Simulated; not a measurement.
```xyz
40
Lattice="4.0642 0.0000 0.0000 0.0000 4.0642 0.0000 0.0000 0.0000 55.4126" Properties=species:S:1:pos:R:3 pbc="T T T"
Ga     0.0000     0.0000     0.0299
P      2.0321     0.0000     1.3578
Ga     2.0321     2.0321     2.6853
P      0.0000     2.0321     4.0103
Ga     0.0000     0.0000     5.3356
P      2.0321     0.0000     6.6613
Ga     2.0321     2.0321     7.9871
P      0.0000     2.0321     9.3130
Ga     0.0000     0.0000    10.6391
P      2.0321     0.0000    11.9652
Ga     2.0321     2.0321    13.2914
P      0.0000     2.0321    14.6174
Ga     0.0000     0.0000    15.9434
P      2.0321     0.0000    17.2691
Ga     2.0321     2.0321    18.5948
P      0.0000     2.0321    19.9201
Ga     0.0000     0.0000    21.2452
P      2.0321     0.0000    22.5726
Ga     2.0321     2.0321    23.9005
As     0.0000     2.0321    25.3332
Ga     0.0000     0.0000    26.7650
As     2.0321     0.0000    28.1999
Ga     2.0321     2.0321    29.6347
As     0.0000     2.0321    31.0690
Ga     0.0000     0.0000    32.5033
As     2.0321     0.0000    33.9372
Ga     2.0321     2.0321    35.3710
As     0.0000     2.0321    36.8046
Ga     0.0000     0.0000    38.2381
As     2.0321     0.0000    39.6715
Ga     2.0321     2.0321    41.1050
As     0.0000     2.0321    42.5385
Ga     0.0000     0.0000    43.9720
As     2.0321     0.0000    45.4059
Ga     2.0321     2.0321    46.8397
As     0.0000     2.0321    48.2740
Ga     0.0000     0.0000    49.7084
As     2.0321     0.0000    51.1431
Ga     2.0321     2.0321    52.5780
As     0.0000     2.0321    54.0099
```

Levels used, each named beside its values: PBE (plane waves to 420 eV, PAW); HSE06 (plane waves to 420 eV, PAW). Geometries and values that name no level are of the first. Spin–orbit coupling is left out; PBE gaps are too small against experiment. Its k-point mesh 8×8×1, Fermi–Dirac width 0.01 eV. HSE06 ran on meshes of its own (5×5×4); its edges and gaps are taken over the mesh and over extra points off it, mostly where PBE has its edges.

Task: This cell holds two materials in layers. Name them, and give its gap and band alignment.

Result: A (001) superlattice of 9 double layers of GaP and 11 of GaAs (both in the zinc blende type), in-plane lattice that of GaAs; the cell holds Ga20P9As11. Offsets are the edge of GaAs less that of GaP.
- strain of bulk GaP held on this lattice, in plane and along the normal: +4.38 %, then -3.78 %
- PBE gap of the superlattice over the mesh and listed points off it: 0.45 eV
- valence offset, GaAs less GaP (PBE): +0.10 eV
- conduction offset, GaAs less GaP (PBE): -0.65 eV
- alignment (PBE): type I (straddling)
- valence offset, GaAs less GaP (HSE06 edges on the PBE line-up): +0.11 eV
- conduction offset, GaAs less GaP (HSE06 edges on the PBE line-up): -0.57 eV
- alignment (HSE06 edges on the PBE line-up): type I (straddling)
